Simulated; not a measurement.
# Step by step: formation energy of the neutral V_O + V_Sr in SrO (rock salt, Fm-3m)

This concerns the formation energy of the neutral V_O + V_Sr in SrO (rock salt, Fm-3m). Reaction: 31 SrO (rock salt) → cell A.

A: a supercell of 64 sites of SrO (rock salt, Fm-3m) with one empty Sr site amid 5 O and the empty O site; one empty O site amid 5 Sr and the empty Sr site; the closest two of these centres are 2.6 Å apart; spin state with PBE: run without spin.

Setting: static, neutral cells (PAW) whose structures rest at the PBE level. The program runs with its default PAW set. Other levels take these structures. The lattices are those relaxed with PBE, so at other levels the solids can be strained. Larger cells are relaxed from a start prepared with the learned potential CHGNet till forces fall under 0.03 eV/Å, which some starts already meet. A dispersion term (D3(BJ), or D4 for r2SCAN) was computed beside these levels and is taken off wherever the name lacks it. The PAW files were made for PBE and serve at the other functionals too. Space groups of crystals are read within 0.01 Å. Mesh and cell size may move defect energies by 0.1 eV or more. Cell A has symmetry P4mm within 0.02 Å and got no random move, so less symmetric positions, which may lie lower, weren't tried.

Total energies of the cells in eV, at zero smearing width. They compare only within one column; the weights balance every element.

```
cell               atoms  weight         r2SCAN
-----------------  -----  ------  -------------
A: SrO:V_O + V_Sr     62      +1  -127935.11451
SrO (rock salt)       64  −31/32  -132065.62520
```

r2SCAN: (-127935.11451) − 31/32 × (-132065.62520) = 3.460 eV.
